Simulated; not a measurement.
(CaO)15/(YN)5 rock salt (001) superlattice on CaO, space group P4/mmm.

```yaml
crystal:
  lattice:
    - [3.41619, 0.00000, 0.00000]
    - [0.00000, 3.41619, 0.00000]
    - [0.00000, 0.00000, 48.62398]
  atoms:
    - { symbol: Ca, position: [0.00000, 0.00000, 0.00008] }
    - { symbol: O, position: [0.50000, 0.50000, 0.99970] }
    - { symbol: Ca, position: [0.50000, 0.50000, 0.04981] }
    - { symbol: O, position: [0.00000, 0.00000, 0.04992] }
    - { symbol: Ca, position: [0.00000, 0.00000, 0.09949] }
    - { symbol: O, position: [0.50000, 0.50000, 0.09947] }
    - { symbol: Ca, position: [0.50000, 0.50000, 0.14916] }
    - { symbol: O, position: [0.00000, 0.00000, 0.14917] }
    - { symbol: Ca, position: [0.00000, 0.00000, 0.19884] }
    - { symbol: O, position: [0.50000, 0.50000, 0.19884] }
    - { symbol: Ca, position: [0.50000, 0.50000, 0.24851] }
    - { symbol: O, position: [0.00000, 0.00000, 0.24851] }
    - { symbol: Ca, position: [0.00000, 0.00000, 0.29819] }
    - { symbol: O, position: [0.50000, 0.50000, 0.29819] }
    - { symbol: Ca, position: [0.50000, 0.50000, 0.34786] }
    - { symbol: O, position: [0.00000, 0.00000, 0.34786] }
    - { symbol: Ca, position: [0.00000, 0.00000, 0.39754] }
    - { symbol: O, position: [0.50000, 0.50000, 0.39754] }
    - { symbol: Ca, position: [0.50000, 0.50000, 0.44721] }
    - { symbol: O, position: [0.00000, 0.00000, 0.44721] }
    - { symbol: Ca, position: [0.00000, 0.00000, 0.49688] }
    - { symbol: O, position: [0.50000, 0.50000, 0.49689] }
    - { symbol: Ca, position: [0.50000, 0.50000, 0.54656] }
    - { symbol: O, position: [0.00000, 0.00000, 0.54655] }
    - { symbol: Ca, position: [0.00000, 0.00000, 0.59623] }
    - { symbol: O, position: [0.50000, 0.50000, 0.59626] }
    - { symbol: Ca, position: [0.50000, 0.50000, 0.64591] }
    - { symbol: O, position: [0.00000, 0.00000, 0.64581] }
    - { symbol: Ca, position: [0.00000, 0.00000, 0.69564] }
    - { symbol: O, position: [0.50000, 0.50000, 0.69603] }
    - { symbol: Y, position: [0.50000, 0.50000, 0.74636] }
    - { symbol: N, position: [0.00000, 0.00000, 0.74674] }
    - { symbol: Y, position: [0.00000, 0.00000, 0.79698] }
    - { symbol: N, position: [0.50000, 0.50000, 0.79685] }
    - { symbol: Y, position: [0.50000, 0.50000, 0.84786] }
    - { symbol: N, position: [0.00000, 0.00000, 0.84786] }
    - { symbol: Y, position: [0.00000, 0.00000, 0.89874] }
    - { symbol: N, position: [0.50000, 0.50000, 0.89887] }
    - { symbol: Y, position: [0.50000, 0.50000, 0.94936] }
    - { symbol: N, position: [0.00000, 0.00000, 0.94898] }
```

These are PBE (plane waves to 420 eV, PAW) values and carry that method's errors. No spin–orbit coupling; PBE gaps are too small against experiment. Its k-point mesh 9×9×1, Fermi–Dirac width 0.01 eV.

Problem. List the levels next to the gap at Γ of this cell's own (folded) zone, from the top of the valence band (the table ends after a fixed count of bands, which can cut a degenerate set).

Solution. 
| band | E − E_v (eV) |
|---|---|
| v4 | -0.161 |
| v3 | -0.161 |
| v2 | 0.000 |
| v1 | 0.000 |
| c1 | 0.342 |
| c2 | 0.654 |
| c3 | 1.172 |
| c4 | 1.678 |
